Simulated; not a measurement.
Worked sum: formation energy of the neutral As_Ga + Ga_As in GaAs (zinc blende, F-43m)

Consider the formation energy of the neutral As_Ga + Ga_As in GaAs (zinc blende, F-43m). Reaction: 8 GaAs (zinc blende) → cell A.

A: a supercell of 16 sites of GaAs (zinc blende, F-43m) with As on a Ga site (1 Ga at 2.52 Å and 3 As at 2.55 Å); Ga on an As site (3 Ga at 2.41 Å and 1 As at 2.52 Å); the closest two of these centres are 2.5 Å apart; spin state with PBE: run without spin.

Method: PAW, neutral cells at 0 K with nuclei at rest, on structures from PBE. The program runs with its PAW set soft_1. Other levels take these structures. The lattices are those relaxed with PBE, so at other levels the solids can be strained, which adds to the spread. A dispersion term (D3(BJ), or D4 for r2SCAN) was computed beside these levels and is taken off wherever the name lacks it. The cell is small for its defects, so this is an ordered compound on the host's lattice rather than an isolated defect. Cell A has symmetry R3m and got no random move, so less symmetric positions, which may lie lower, weren't tried. GaAs (zinc blende) has a gap at both levels, but with PBE it is so small that the smearing of 0.05 eV partly fills the levels at its edges.

Total energies of the cells in eV, at zero smearing width. They compare only within one column; the weights balance every element.

```tsv
cell	atoms	weight	r2SCAN	PBE+D3(BJ)
A: GaAs:As_Ga + Ga_As	16	+1	-69243.56033	-69121.76105
GaAs (zinc blende)	16	−1	-69246.04199	-69123.90885
```

r2SCAN: (-69243.56033) − (-69246.04199) = 2.482 eV.

PBE+D3(BJ): (-69121.76105) − (-69123.90885) = 2.148 eV.
